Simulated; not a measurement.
Consider the following.

```
CELL_PARAMETERS angstrom
     -0.03296     2.90767     2.97347
      2.90767    -0.03296     2.97347
      2.87471     2.87471     0.00000
ATOMIC_POSITIONS crystal
  In 0.99806 0.99806 0.00194
  P  0.25194 0.25194 0.24806
```

The numbers are results of PBEsol with spin-orbit coupling, rigid bands (plane waves, PAW), not measurements. Condition of this run: uniaxial stress along [110] of 2 GPa (compression positive) (the target of the relaxation). Cell: cell and atoms relaxed with PBEsol, then loaded as said.

Question: Predict the hole conductivity mass (n e² τ/σ) at 300 K and 1e16 holes per cm³, by direction if it differs.

Answer: 0.23 (x), 0.23 (y), 0.52 (z) mₑ, from the diagonal elements of σ. The xy plane is far from isotropic, though: σxy is nearly as large as σxx, so holes are far lighter along the stress axis [110] than at right angles to it in that plane.

Question: Predict the electron conductivity mass (n e² τ/σ) at 300 K and 1e16 electrons per cm³, by direction if it differs.

Answer: 0.057 (x), 0.057 (y), 0.064 (z) mₑ.

Question: And the band gap?

Answer: 0.49 eV at this level; semilocal functionals usually fall short of the measured gap.

Rigid bands, one relaxation time for all states, no polarons.
